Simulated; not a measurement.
Worked calculations on one periodic cell of amorphous Mg₈In₁₆O₃₂: Mg8In16O32, 56 atoms, volume 741.0 Å³, made by a melt-quench on the CHGNet potential and relaxed with DFT. Calculation: PBE, scalar-relativistic without spin-orbit coupling (plane waves to 420 eV, PAW). Sampling: a 2×2×2 Γ-centred mesh; Fermi-Dirac width 0.02 eV; no spin polarisation. The cell is small and was quenched far faster than a real film, so it is one sample of the glass.

What are its mass density and number density?

Mass: 8 × 24.305 + 16 × 114.818 + 32 × 15.999 = 2543.5 u. With 1 u/Å³ = 1.66054 g/cm³ the density is 2543.5 × 1.66054 / 741.0 = 5.70 g/cm³; the number density is 56 / 741.0 = 0.0756 atoms/Å³.

Count formal charges (Mg +2, In +3, O -2). What does the count lead one to expect at the Fermi level, and what does the calculation give?

8 × (+2) + 16 × (+3) + 32 × (-2) = 0. The charges balance, so the anion-derived valence states can be full and a gap can open. The calculation finds a gap of 0.82 eV between the highest filled and lowest empty level on this mesh. The cell has 1 cation-cation bonds.

Four energies for a hole at PBE on the zone centre alone (charged cells in a uniform background, spin-polarised): neutral at the neutral geometry -123129.244 eV; charged at the neutral geometry -123136.681 eV; charged and relaxed -123136.749 eV; neutral at the charged geometry -123129.137 eV.

Find the two relaxation energies and their sum, the reorganisation energy.

On charging: -123136.681 − (-123136.749) = 0.07 eV. On discharging: -123129.137 − (-123129.244) = 0.11 eV. The sum is 0.18 eV. Each difference is between equal charges, so the background's constant drops out. The carrier's level spreads over 13 atoms' worth; the sum and the spread are to be read together: a spread-out carrier moves atoms little.
